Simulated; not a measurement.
Start from HfO2 in the fluorite structure (space group Fm-3m, No. 225; a = 5.0010 Å). Axes: x, y, z lie along the cube axes.

Computed with LDA, no spin-orbit coupling.

For the base:

* **Shortest interatomic distance**: 4.092 bohr

One thing is altered: the cell is stretched by 1.00 % along z with no lateral relaxation, atoms relaxed at fixed cell.

### Question
How does this affect the shortest interatomic distance?

### Answer
The shortest interatomic distance increases by 0.014 bohr (4.092 bohr → 4.106 bohr).

### Question
Predict the new stress.

### Answer
The stress (xx, yy, zz, yz, xz, xy; compression positive) amounts to (-1.16, -1.16, -5.94, 0.00, 0.00, 0.00) GPa.

### Question
Predict the new energy relative to the base.

### Answer
The energy grows by 1.9 meV/atom.

The base cell is relaxed to zero pressure; only the stretched cell carries an imposed strain. Whether these cells are dynamically stable was not tested. This is not the structure that HfO2 has at room temperature and ambient pressure.
